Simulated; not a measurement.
Starting structure for Ag on the 1x1 (101) surface of anatase TiO2 (cut with top plane O), one in a 2x1 cell, started at the site 'hollow O-O-O over O at depth 4.4 Å'.

Host crystal: anatase TiO2, with a band gap (PBE, scalar-relativistic without spin-orbit coupling).

```xyz
37
Lattice="7.5975 0.0000 0.0000 1.8994 5.2090 0.0000 0.0000 0.0000 28.5000" Properties=species:S:1:pos:R:3 pbc="T T T"
O      1.8994     2.2734     9.5548
O      5.6981     2.2734     9.5548
Ti     1.8994     3.8696    10.4672
Ti     5.6981     3.8696    10.4672
O      3.7988     4.3968    10.2347
O      7.5975     4.3968    10.2347
O      3.7988     0.6610    10.9426
O      7.5975     0.6610    10.9426
Ti     1.8994     1.0646    10.9433
Ti     5.6981     1.0646    10.9433
O      1.8994     2.8956    11.9562
O      5.6981     2.8956    11.9562
O      1.8994     0.6402    13.0347
O      5.6981     0.6402    13.0347
Ti     1.8994     2.3918    13.9586
Ti     5.6982     2.3918    13.9586
O      3.7988     2.8112    14.0001
O      7.5975     2.8112    14.0001
O      1.8994     4.3244    14.4999
O      5.6981     4.3244    14.4999
Ti     3.7987     4.7437    14.5414
Ti     7.5975     4.7437    14.5414
O      1.8994     1.2863    15.4653
O      5.6981     1.2863    15.4653
O      3.7987     4.2399    16.5438
O      7.5975     4.2399    16.5438
Ti     1.8994     0.8619    17.5567
Ti     5.6981     0.8619    17.5567
O      3.7988     1.2655    17.5574
O      7.5975     1.2655    17.5574
O      1.8994     2.7387    18.2653
O      5.6981     2.7387    18.2653
Ti     3.7988     3.2660    18.0328
Ti     7.5975     3.2660    18.0328
O      3.7988     4.8621    18.9452
O      7.5975     4.8621    18.9452
Ag     1.8994     4.6499    20.1052
```

Computed with PBE (plane waves to 420 eV, PAW).

Slab: 37 atoms, 9.4 Å thick at the start under the adsorbate (thin: gaps and levels are the slab's own); k 3x4x1, smearing 0.01 eV, dipole-corrected; 14 atoms held, the rest relaxed; no symmetry held; spin-polarised, no spin-orbit, no U, no dispersion correction. Held atoms (counted from 1): 1, 2, 3, 4, 5, 6, 7, 8, 9, 10, 11, 12, 13, 14.

Task: Which atoms move most when this structure relaxes, how far, and what energy is gained?

Result: the energy falls by 0.35 eV. The run ends with a moment of 0.3 μB a cell, a value that depends on the mesh. At the end Ag is bonded to two O, at 2.25 and 2.26 Å. In PBE this end state is, or lies within 0.03 eV of, the lowest of the starts that converged. Moves over a fifth of the largest (Å, atoms counted from 1):

```
atom     Δx     Δy     Δz
----  -----  -----  -----
Ag37   0.00   0.39   0.14
Ti27   0.01   0.00  -0.09
Ti28  -0.01  -0.01  -0.09
```

Path of the relaxation:

```
step  E − E_final (eV)  largest force component (eV/Å)
----  ----------------  ------------------------------
1                0.353                           1.688
2                0.114                           0.789
3                0.039                           0.240
4                0.022                           0.162
5                0.007                           0.107
6                0.002                           0.067
7                0.000                           0.028
8                0.000                           0.028
```
